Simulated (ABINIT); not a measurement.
ABINIT run on CaF2 (I4mm, 3 atoms in the cell): self-consistent single point

Method of the run: PBE, norm-conserving pseudopotentials (PseudoDojo nc-sr-05 PBE standard) (plane waves; ABINIT).

Input as run:

```
# CaF2, PseudoDojo nc-sr-05 PBE standard
pp_dirpath "./"
pseudos "Ca.upf, F.upf"
acell 3.8801070404 3.8801070404 3.8801070404 Angstrom
rprim
         0.0000000000    0.7071067812    0.7071067812
         0.7071067812    0.0000000000    0.7071067812
         0.7071067812    0.7071067812   -0.0000000000
natom 3
ntypat 2
znucl 20 9
typat 1 2 2
xcart
         2.7436500000    2.7436500000    0.0500002776
         1.3718250000    1.3718250000    1.3718250000
         4.1154750000    4.1154750000    4.1154750000
      Angstrom
ecut 42 Ha
occopt 3
tsmear 0.00073499
nband 17
kptopt 1
ngkpt 4 4 4
nshiftk 1
shiftk 0 0 0
nstep 80
tolvrs 1.0e-10
prtwf 0
prtden 0
prtvol 1
```

Output (repeated stretches shortened):

```
 Symmetries : space group I4 m m (#107); Bravais tI (body-center tetrag.)

 -outvars: echo values of preprocessed input variables --------
            acell      7.3323396726E+00  7.3323396726E+00  7.3323396726E+00 Bohr
             ecut      4.20000000E+01 Hartree
              ixc     -101130
         kptrlatt        4    0    0      0    4    0      0    0    4
          kptrlen      2.93293587E+01
            natom           3
            nband          17
            ngfft          45      45      45
             nkpt          13
            nstep          80
             nsym           8
           ntypat           2
           occopt           3
            rprim      0.0000000000E+00  7.0710678120E-01  7.0710678120E-01
                       7.0710678120E-01  0.0000000000E+00  7.0710678120E-01
                       7.0710678120E-01  7.0710678120E-01 -0.0000000000E+00
          spgroup         107
           tolvrs      1.00000000E-10
           tsmear      7.34990000E-04 Hartree
            typat      1  2  2
             xred      9.1119999998E-03  9.1119999998E-03  9.9088799998E-01
                       2.4999999999E-01  2.4999999999E-01  2.4999999999E-01
                       7.4999999999E-01  7.4999999999E-01  7.4999999999E-01
            znucl       20.00000    9.00000

== DATASET  1 ==================================================================

 Real(R)+Recip(G) space primitive vectors, cartesian coordinates (Bohr,Bohr^-1):
 R(1)=  0.0000000  5.1847471  5.1847471  G(1)= -0.0964367  0.0964367  0.0964367
 R(2)=  5.1847471  0.0000000  5.1847471  G(2)=  0.0964367 -0.0964367  0.0964367
 R(3)=  5.1847471  5.1847471  0.0000000  G(3)=  0.0964367  0.0964367 -0.0964367
 Unit cell volume ucvol=  2.7874862E+02 bohr^3
 Angles (23,13,12)=  6.00000000E+01  6.00000000E+01  6.00000000E+01 degrees

 getcut: wavevector=  0.0000  0.0000  0.0000  ngfft=  45  45  45
         ecut(hartree)=     42.000   => boxcut(ratio)=   2.05693

12 -101130 2 -1 1766                          pspcod,pspxc,lmax,lloc,mmax
     nproj     2     2     2

12 -101130 2 -1 832                           pspcod,pspxc,lmax,lloc,mmax
     nproj     2     2     1

   5.30079767E+02                                ecore*ucvol(ha*bohr**3)

_setup2: Arith. and geom. avg. npw (full set) are    3630.516    3630.474

--- !BeginCycle
solver: {iscf: 7, nstep: 80, nline: 4, wfoptalg: 0, }
tolerances: {tolvrs: 1.00E-10, }
...

     iter   Etot(hartree)      deltaE(h)  residm     vres2
 ETOT  1  -88.156272388312    -8.816E+01 1.178E-01 3.946E+02
 ETOT  2  -88.172192038869    -1.592E-02 6.724E-02 4.545E+02
 ETOT  3  -88.284104761152    -1.119E-01 1.715E-02 8.714E+00
 ETOT  4  -88.285530015352    -1.425E-03 2.032E-03 1.899E-01
 ETOT  5  -88.285545014062    -1.500E-05 9.805E-04 2.212E-02
 ETOT  6  -88.285546112330    -1.098E-06 6.556E-04 1.478E-03
 ETOT  7  -88.285546200425    -8.809E-08 3.654E-04 7.719E-05
 ETOT  8  -88.285546212351    -1.193E-08 2.388E-04 1.212E-06
 ETOT  9  -88.285546212568    -2.175E-10 1.494E-04 7.107E-09
 ETOT 10  -88.285546212573    -4.846E-12 1.206E-04 3.354E-10
 ETOT 11  -88.285546212570     2.800E-12 1.174E-04 2.866E-11

 At SCF step   11       vres2   =  2.87E-11 < tolvrs=  1.00E-10 =>converged.

 Cartesian components of stress tensor (hartree/bohr^3)
  sigma(1 1)= -2.86845077E-05  sigma(3 2)=  0.00000000E+00
  sigma(2 2)= -2.86845077E-05  sigma(3 1)=  0.00000000E+00
  sigma(3 3)= -2.71898784E-05  sigma(2 1)=  0.00000000E+00

 ----iterations are completed or convergence reached----

 reduced coordinates (array xred) for    3 atoms
       0.009112000000      0.009112000000      0.990887999982
       0.249999999991      0.249999999991      0.249999999991
       0.749999999991      0.749999999991      0.749999999991
 cartesian forces (eV/Angstrom) at end:
    1     -0.00000000000000     0.00000000000000    -0.19903956133047
    2      0.00000000000000    -0.00000000000000     0.09951978066524
    3     -0.00000000000000     0.00000000000000     0.09951978066524
 frms,max,avg= 8.1257561E-02 1.9903956E-01   0.000E+00  0.000E+00 -5.089E-05 e/A
 length scales=  7.332339672637  7.332339672637  7.332339672637 bohr
              =  3.880107040400  3.880107040400  3.880107040400 angstroms
 Fermi (or HOMO) energy (hartree) =   0.24922   Average Vxc (hartree)=  -0.35369
 Eigenvalues (hartree) for nkpt=  13  k points:
 kpt#   1, nband= 17, wtk=  0.01563, kpt=  0.0000  0.0000  0.0000 (reduced coord)
  -1.28583   -0.68783   -0.66027   -0.58508   -0.58508   -0.58498   -0.03459   -0.03458
  -0.03458    0.03128    0.03138    0.03138    0.30700    0.37640    0.37686    0.44924
   0.44961
      occupation numbers for kpt#   1
   2.00000    2.00000    2.00000    2.00000    2.00000    2.00000    2.00000    2.00000
   2.00000    2.00000    2.00000    2.00000    0.00000    0.00000    0.00000    0.00000
   0.00000
 prteigrs : prtvol=0 or 1, do not print more k-points.

--- !EnergyTerms
comment             : Components of total free energy in Hartree
kinetic             :  4.57468269945095E+01
hartree             :  2.26160886409341E+01
xc                  : -1.85326566842906E+01
Ewald energy        : -5.97398479600289E+01
psp_core            :  1.90164085348762E+00
local_psp           : -7.83776292859956E+01
non_local_psp       : -1.89996877118620E+00
internal            : -8.82855462125701E+01
'-kT*entropy'       :  7.52639330014859E-16
total_energy        : -8.82855462125701E+01
total_energy_eV     : -2.40237188728002E+03
band_energy         : -8.80196688697537E+00
...

-Cartesian components of stress tensor (GPa)         [Pressure=  8.2927E-01 GPa]
- sigma(1 1)= -8.43927212E-01  sigma(3 2)=  0.00000000E+00
- sigma(2 2)= -8.43927212E-01  sigma(3 1)=  0.00000000E+00
- sigma(3 3)= -7.99953707E-01  sigma(2 1)=  0.00000000E+00

 Calculation completed.
```

The run converged in 11 iterations.

The starting cell has typed, rounded lattice constants, without a prior relaxation at this level. Its lattice was rescaled by up to half a per cent. One atom was moved a little off its site on purpose.

Cost on one core of a shared machine: roughly 30 s.
